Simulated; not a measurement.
Step by step: energy to part H2C (Pnma) into free C2H4 molecules, per molecule

We look at the energy to part H2C (Pnma) into free C2H4 molecules, per molecule. Reaction: 2 H2C (Pnma) → C2H4 (gas).

H2C (Pnma), 12 atoms in the cell; this is orthorhombic crystalline polyethylene, with its covalent CH2 chains running along b. Parting it into C2H4 therefore breaks the chains (the reverse of polymerisation), and isn't the sublimation of a molecular crystal. Conventional cell: a = 7.0905 Å, b = 2.5539 Å, c = 4.8531 Å, α = 90.00°, β = 90.00°, γ = 90.00°.

An isolated C2H4 molecule (singlet) in a box of 11 × 13 × 14 Å.

Method: PAW, neutral cells at 0 K with nuclei at rest, on structures from PBE+D3(BJ). The program runs with its default PAW set. Other levels take these structures. The lattices are those relaxed with PBE+D3(BJ), so at other levels the solids can be strained, which adds to the spread.

Total energies of the cells in eV, at zero smearing width. They compare only within one column; the weights balance every element.

```json
[
 {"cell": "H2C (Pnma)", "atoms": "12", "weight": "−1", "PBE+D3(BJ)": "-1133.52058", "PBEsol": "-1113.99078"},
 {"cell": "C2H4 (gas)", "atoms": "6", "weight": "+2", "PBE+D3(BJ)": "-565.42498", "PBEsol": "-555.66391"}
]
```

PBE+D3(BJ): − (-1133.52058) + 2 × (-565.42498) = 2.671 eV; dividing by 2 gives 1.34 eV.

PBEsol: − (-1113.99078) + 2 × (-555.66391) = 2.663 eV; dividing by 2 gives 1.33 eV.

What follows from the PBE+D3(BJ) value: Per mole of the reaction as written, 1.335 eV × 96.485 = 128.8 kJ.
